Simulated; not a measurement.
InP under load (space group P6_3mc), r2SCAN with spin-orbit coupling, rigid bands. Condition of this run: biaxial stress in the c plane of -4 GPa (compression positive) (the target of the relaxation). Band gap 0.87 eV, N_c = 8.42e17 cm⁻³ and N_v = 8.92e18 cm⁻³ at 300 K, conductivity masses along z (a = (4.28, 0.00, 0.00) Å; b = (-2.14, 3.71, 0.00) Å; c = (0.00, 0.00, 6.70) Å) of 0.120 mₑ (electrons) and 0.186 mₑ (holes). Take k_BT = 0.02585 eV.

Q: What thermal injection velocity √(2k_BT/πm) limits a ballistic channel along the direction named?

A: 1.55e7 cm/s for electrons and 1.25e7 cm/s for holes, a ratio of √(m_h/m_e) = 1.24, for dilute carriers.

Q: Find the intrinsic carrier density and the intrinsic Fermi level.

A: n_i = √(N_c N_v) exp(−E_g/2k_BT) = 2.74e18 × exp(−16.83) = 1.3e11 cm⁻³. The level lies (k_BT/2) ln(N_v/N_c) = 31 meV from mid-gap (positive towards the conduction band). Each 0.1 eV added to the gap lowers n_i by a factor of 6.9.

Rigid bands with the computed gap; masses take one relaxation time for all states. Geometry: cell and atoms relaxed with PBEsol.
